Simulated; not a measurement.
Take MoS2 in the 2H-MoS2 type structure (space group P6_3/mmc, No. 194; a = 3.1090 Å, c = 11.7086 Å; layered, stacked along the Cartesian z axis) as the base.

The change: cell and atoms relaxed at a pressure of 3 GPa.

Levels (PAW, earlier PAW set): PBEsol-D3(BJ) (420 eV, scalar-relativistic without spin-orbit coupling); r2SCAN (500 eV, spin-orbit coupling left out).

The geometry is relaxed with PBEsol-D3(BJ).

| Quantity | Result |
|---|---|
| PBEsol-D3(BJ) width of the top valence band | 1.99 eV |
| PBEsol-D3(BJ) band gap | 0.36 eV |
| PBEsol-D3(BJ) gap character | indirect, Γ → K–Γ (44 % along) |

Question: Predict the width of the top valence band, band gap and gap character from r2SCAN.

Answer: The width of the top valence band grows by 0.06 eV (1.99 eV → 2.05 eV); the band gap rises by 0.15 eV to 0.51 eV; the gap character stays indirect, Γ → K–Γ (44 % along).

Single points use the geometry relaxed with PBEsol-D3(BJ). Their cutoffs differ, which shifts pressures a little. Load acts through the strain it causes; cell and atoms are relaxed under it. Stability against distortions was not tested.
